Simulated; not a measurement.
Take WSe2 (space group Fm-3m, No. 225; a = 6.262 Å; ferromagnetic; a hypothetical phase, not in the database extracts checked) as the base. Axes: x, y, z lie along the cube axes.

The values are results of r2SCAN, PAW, 500 eV (no spin-orbit coupling), not measurements.

Strains are applied to the cell and any free atomic positions relax; under stress the whole cell relaxes.

One change was made to it. Results:

The largest site moment hardly moves (1.43 μB → 1.40 μB); the energy goes up by 7.5 meV/atom; the magnetic state stays ferromagnetic.

Name the change that was made.
(A) uniaxial stress, 5 GPa compression along z
(B) isotropic strain +5.92 %
(C) isotropic strain +2.92 %

A, uniaxial stress, 5 GPa compression along z. The volume per atom drops by 0.28 Å³ (20.46 Å³ → 20.18 Å³). For comparison, the energy relative to the base in the other runs: isotropic strain +2.92 % gives +50 meV/atom; isotropic strain +5.92 % gives +189 meV/atom.

The magnetic state is the one reached from the starting moments; the real material's order can differ, and small cells can't hold many antiferromagnetic ones. Without a gap, meshes like the base's 13×13×13 leave anisotropic stresses uncertain by several tenths of a GPa, and small strain energies with them. Stability under load was not tested beyond the relaxation.
